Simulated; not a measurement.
**Ag on monolayer 1H MoS2, one in a 3x3 cell, started at the site 'bridge S-S (span 3.2 Å)'**

The numbers are results of PBE (plane waves to 420 eV, PAW), not measurements.

Set-up: 28 atoms; mesh 2x2x1; 0.01 eV smearing; dipole correction on; 1 atoms held, the rest relaxed; no symmetry held; spin-polarised, ending with about 0.5 μB a cell, a value that depends on the mesh; orders that need a larger cell were not tried, no spin-orbit, no U, no dispersion correction. The slab shows no gap over 0.04 eV on its mesh. At the end it is bonded to 3 S. In PBE it is, or lies within 0.03 eV of, the lowest of the starts that converged.

The adsorption energy against an atom of fcc Ag is 2.00 eV. The work function of the top face is 4.04 eV and the change of the step from the bottom to the top vacuum level, against the clean slab is -0.56 eV. The energy released by relaxation comes out as 0.089 eV. The height of the binding atom over the mean of the host atoms within 0.3 Å of the top one comes out as 2.063 Å and the nearest host atoms of the binding atom is S at 2.74 Å, S at 2.74 Å, S at 2.76 Å. The largest move of a host atom is 0.03 Å, the note is in the relaxation the adsorbate left its starting site by 0.9 Å and the cost comes out as around 16 core-minutes (rough).

A negative adsorption energy means that the adsorbate is more stable on the surface than in its reference.
